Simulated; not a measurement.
We consider Li2MnO3 (C2/m, No. 12), described by LDA (plane waves, PAW).

Run with plane-wave cutoff 520 eV, 8×8×8 k mesh, Fermi–Dirac smearing 0.01 eV, spin-polarised with parallel moments, scalar-relativistic PAW data made under PBE.

Computed points:

```
V (Å³/atom)  E − E_lowest (meV/atom)
-----------  -----------------------
7.452                           5.73
7.607                           1.38
7.763                           0.00
7.918                           1.28
8.073                           4.93
```

Question: Fit the third-order Birch–Murnaghan equation and give B0 and B′.

Answer: V0 = 7.763 Å³/atom, B0 = 137 GPa, B′ = 4.6 (fit to the energies at full precision).

Shape and atoms are relaxed at each volume.

Note: the magnetic order was assumed, not searched for or taken from measurement; the relaxation could not lower the start's symmetry, so the cell can be a saddle point above a distorted one; the volume lies 6 % below that of the published cell; without U or exact exchange, gaps and moments of open d shells tend to come out too small.
